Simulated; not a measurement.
The reference is ZnF2 in the rutile structure (space group P4_2/mnm, No. 136).

```yaml
crystal:
  lattice:
    - [4.71731, 0.00000, 0.00000]
    - [0.00000, 4.71731, 0.00000]
    - [0.00000, 0.00000, 3.12851]
  atoms:
    - { symbol: Zn, position: [0.00000, 0.00000, 0.00000] }
    - { symbol: Zn, position: [0.50000, 0.50000, 0.50000] }
    - { symbol: F, position: [0.30383, 0.30383, 0.00000] }
    - { symbol: F, position: [0.80383, 0.19617, 0.50000] }
    - { symbol: F, position: [0.19617, 0.80383, 0.50000] }
    - { symbol: F, position: [0.69617, 0.69617, 0.00000] }
```

Cartesian axes are those of the cell as printed.

The values are results of PBEsol, no spin-orbit coupling, not measurements.

Base values:

| Item | Value |
|---|---|
| Pressure | 0.00 GPa |
| Band gap | 3.45 eV |
| Electron mass | 0.40 mₑ along c, 0.44 mₑ across (at Γ) |

The change: uniaxial strain ε_zz = −1.20 %, all other strain components held at zero, atoms relaxed at fixed cell.

Task: Estimate the effect on the pressure, band gap, energy relative to the base and electron mass.

Result: The pressure (mean of the normal stresses, compression positive) goes from zero to 1.59 GPa; the band gap rises by 0.03 eV (3.45 eV → 3.48 eV); the energy increases by 1.0 meV/atom; the electron mass goes from 0.40 mₑ along c, 0.44 mₑ across (at Γ) to 0.40 mₑ along z, 0.44 mₑ across (at Γ).

Effective masses come from finite differences of ±0.01 Å⁻¹. Whether these cells are dynamically stable was not tested.
